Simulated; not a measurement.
CaF₂ (model structure, started from the HfO2 type, Fm-3m, No. 225, 12 atoms in the cell): lattice constant a by level of theory

No measured value is used here.

```csv
level (code),value (Å)
LDA,5.326
PBE,…
PBE-D3(BJ),5.469
r²SCAN,5.439
r²SCAN+rVV10,5.417
```

Q: Complete the blanks.

A: 
- PBE, value (Å): 5.511

Cutoffs differ between the levels. The program's density-functional and Hartree–Fock values are scalar-relativistic unless marked +SOC, with PAW data made under PBE.

A model structure was made by putting elements into a prototype or built by hand; here it ended with the formula and space group of a phase in our tables.
